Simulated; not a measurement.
(Zn,Cd)S alloys, wurtzite start, 16-atom cells

Cells and atoms relaxed. Order is of the mixed sites (0 random, negative unlike neighbours favoured); cells of high symmetry are ordered arrangements. Sheared cells and those that changed their type are left out. Enthalpies are against end members in the wurtzite type. The wurtzite type need not be the stable form of ZnS, so that mixing against the stable forms can cost more.

Calculation: PBE (plane waves to 420 eV, PAW). Scalar-relativistic, without spin–orbit coupling; PBE gaps are too small against experiment.

```json
[
 {"site fractions": "(1) Zn 0.125, Cd 0.875", "space group": "Pm", "order in the first shell": "-0.14", "volume (Å³/atom)": "25.21", "mixing enthalpy (meV a site of the first mixed sublattice)": "10", "PBE gap (eV)": "1.18"},
 {"site fractions": "(2) Zn 0.250, Cd 0.750", "space group": "Pmc2_1", "order in the first shell": "-0.11", "volume (Å³/atom)": "24.40", "mixing enthalpy (meV a site of the first mixed sublattice)": "12", "PBE gap (eV)": "1.28"},
 {"site fractions": "(3) Zn 0.500, Cd 0.500", "space group": "P1", "order in the first shell": "-0.17", "volume (Å³/atom)": "22.94", "mixing enthalpy (meV a site of the first mixed sublattice)": "29", "PBE gap (eV)": "1.44"},
 {"site fractions": "(4) Zn 0.500, Cd 0.500", "space group": "Pm", "order in the first shell": "0.00", "volume (Å³/atom)": "22.94", "mixing enthalpy (meV a site of the first mixed sublattice)": "34", "PBE gap (eV)": "1.43"},
 {"site fractions": "(5) Zn 0.500, Cd 0.500", "space group": "Pna2_1", "order in the first shell": "-0.33", "volume (Å³/atom)": "22.89", "mixing enthalpy (meV a site of the first mixed sublattice)": "10", "PBE gap (eV)": "1.49"},
 {"site fractions": "(6) Zn 0.500, Cd 0.500", "space group": "P1", "order in the first shell": "-0.17", "volume (Å³/atom)": "22.94", "mixing enthalpy (meV a site of the first mixed sublattice)": "29", "PBE gap (eV)": "1.44"},
 {"site fractions": "(7) Zn 0.750, Cd 0.250", "space group": "Pmc2_1", "order in the first shell": "-0.11", "volume (Å³/atom)": "21.50", "mixing enthalpy (meV a site of the first mixed sublattice)": "16", "PBE gap (eV)": "[?]"}
]
```

Problem. Some entries are withheld; supply them.

Solution. 
- (7) Zn 0.750, Cd 0.250, PBE gap (eV): 1.74
